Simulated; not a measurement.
System: Si3N4 (P6₃/m, No. 176). Method: G0W0@PBEsol (plane waves, hard PAW, contour deformation).

The cell has the measured lattice parameters. Conventional cell: a = 7.6093 Å, b = 7.6093 Å, c = 2.9079 Å, α = 90.00°, β = 90.00°, γ = 120.00°.

The quasiparticle gap at Γ at a fixed k mesh 3×3×4:

```csv
response cutoff,value (eV)
"105 eV, 654 empty bands",6.286
"140 eV, 1008 empty bands",6.397
"175 eV, 1408 empty bands",6.474
"210 eV, 1851 empty bands",6.526
```

**Question.** Taking the value to converge with the response cutoff E as E^(−3/2), extrapolate from the last two rows.

**Answer.** With y = y∞ + c/w and weights w = 2315 and 3043 for the last two rows, y∞ = (w2 y2 − w1 y1)/(w2 − w1) = (3043 × 6.526 − 2315 × 6.474)/728 = 6.691 eV, which lies 0.165 beyond the last row. Successive pairs of rows give 6.603, 6.668, 6.691. The limit also hangs on the law assumed, so its last digits aren't firm.

The other settings are not extrapolated, so this is the limit in one setting alone.

The smallest gap on this mesh is indirect, from the valence top at (0, 0, 1/4) to the conduction minimum at Γ: 6.27 eV at the 210 eV response cutoff, not extrapolated.

The program is an electronic-structure code.
